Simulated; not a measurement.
The parent structure is SnSe2 in the CdI2 type structure (space group P-3m1, No. 164; a = 3.840 Å, c = 6.006 Å; layered, stacked along the Cartesian z axis). Axes: x lies along a and z along c of the hexagonal cell.

(Cell as relaxed with PBE-D3(BJ).)

Levels (PAW): PBE-D3(BJ) (420 eV, spin-orbit coupling left out); r2SCAN+rVV10 (500 eV, no spin-orbit coupling).

Each level relaxes its own structure.

```csv
base,PBE-D3(BJ),r2SCAN+rVV10
volume per atom,25.57 Å³,26.33 Å³
lattice parameter a,3.840 Å,3.826 Å
band gap,0.36 eV,0.94 eV
```

Modification: uniaxial stress, 0.5 GPa compression along x, with the cell and atoms free to relax against it.

```tsv
quantity	PBE-D3(BJ)	r2SCAN+rVV10
shift of the gap caused by the change	+0.02 eV	?
volume per atom	25.52 Å³	?
```

Task: What does r2SCAN+rVV10 give?

Result: 
- shift of the gap caused by the change, r2SCAN+rVV10: -0.02 eV
- volume per atom, r2SCAN+rVV10: 26.28 Å³

PBE-D3(BJ)'s shift of the gap caused by the change lies 0.04 eV above r2SCAN+rVV10's; PBE-D3(BJ)'s volume per atom lies 0.76 Å³ below r2SCAN+rVV10's (2.9 %). Neither level is exact; r2SCAN+rVV10 is the comparison here, not a measurement.

Load acts through the strain it causes; cell and atoms are relaxed under it. Stability under load was not tested beyond the relaxation.
